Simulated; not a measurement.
For SiNi2 (P6₃/mmc, No. 194, 6 atoms in the cell; start mp-507; the hexagonal Ni2In-type structure, close to the high-temperature θ phase; the room-temperature phase is orthorhombic), LDA (plane waves, PAW) gives:

```
Quantity               Value
-------------------  -------
lattice parameter a  3.832 Å
lattice parameter c  4.872 Å
```

Question: What does PBE-D4 (PAW) give for the same quantities?

Answer: 
- lattice constant a: 3.875 Å (increases by 1.1 %)
- lattice parameter c: 4.924 Å (rises by 1.1 %)

Changes are worked out from the printed values.

Unless a cell is named, each level is at its own relaxed cell (LDA 10.33, PBE-D4 10.67 Å³/atom).

The crystal itself was run without spin with LDA, PBE-D4; a magnetic state was not tried in these runs.

Caveats: the relaxation could not lower the start's symmetry, so the cell can be a saddle point above a distorted one (LDA, PBE-D4). The program's density-functional and Hartree–Fock values are scalar-relativistic unless marked +SOC, with PAW data made under PBE.

A start named mp-… is a Materials Project structure, which need not be a measured phase.

The program is a first-principles code.
